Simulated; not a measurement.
SnO2 under load (space group P4_2/mnm), PBE, rigid bands. Condition of this run: hydrostatic pressure of -2 GPa (compression positive) (the target of the relaxation). Band gap 0.91 eV, N_c = 1.94e18 cm⁻³ and N_v = 4.93e19 cm⁻³ at 300 K, conductivity masses along z (a = (4.79, 0.00, 0.00) Å; b = (0.00, 4.79, 0.00) Å; c = (0.00, 0.00, 3.22) Å) of 0.176 mₑ (electrons) and 2.06 mₑ (holes). Take k_BT = 0.02585 eV.

What thermal injection velocity √(2k_BT/πm) limits a ballistic channel along the direction named?

1.28e7 cm/s for electrons and 3.75e6 cm/s for holes, a ratio of √(m_h/m_e) = 3.42, for dilute carriers.

Find the intrinsic carrier density and the intrinsic Fermi level.

n_i = √(N_c N_v) exp(−E_g/2k_BT) = 9.78e18 × exp(−17.60) = 2.2e11 cm⁻³. The level lies (k_BT/2) ln(N_v/N_c) = 42 meV from mid-gap (positive towards the conduction band). Each 0.1 eV added to the gap lowers n_i by a factor of 6.9.

Rigid bands with the computed gap; masses take one relaxation time for all states. Spin-orbit coupling is left out; where it splits the top of the valence band, N_v and the p-type Seebeck coefficient come out somewhat high without it. Geometry: cell and atoms relaxed with PBEsol.
